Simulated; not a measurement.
Cost and result by functional for the ionisation potential of the (111) surface of spinel ZnGa2O4 in its 1x1 cell (cut with top plane Zn, bottom plane Zn), relaxed from an ideal cut (the real face may reconstruct), outermost plane spacing 0.67 Å in the ideal cut (one of several cuts of this face), with 0.5 Zn, 2 O a cell over the bulk's ratio, in the program (plane waves, PAW). Single points on the PBE structure, on one kind of machine; costs are rough ratios of the slab run's core time (references not counted) to the cheapest single point. r2SCAN's cost holds its higher cutoff (500 against 420 eV). Differences are taken against r2SCAN for comparison alone: no measured value is at hand, so the table doesn't rank accuracy.

Set-up: 41 atoms, Ga11O24Zn6, 13.4 Å thick at the start; mesh 5x5x1; 0.025 eV smearing; dipole correction on; all atoms relaxed; symmetry of the start imposed; spin-polarised from one start with parallel moments (other orders not tried), ending with about 3.0 μB a cell, a value that depends on the mesh; orders that need a larger cell were not tried, no spin-orbit, no U. The slab shows no gap over 0.04 eV on its mesh. These notes are the PBE run's. r2SCAN: The program's check for a lower electronic state was not made.

```tsv
functional	relative cost	ionisation potential (eV)	less r2SCAN (eV)
PBEsol	1	7.03	-0.02
LDA	1	7.38	0.33
r2SCAN	1	7.05	0.00
RPBE	1	6.76	-0.29
PBE (the relaxed run's value)	–	6.94	-0.11
```

The values span 0.62 eV, while the single points' costs differ by a factor of roughly 1. Differences are of unrounded values.

The program is a code for electronic structure.
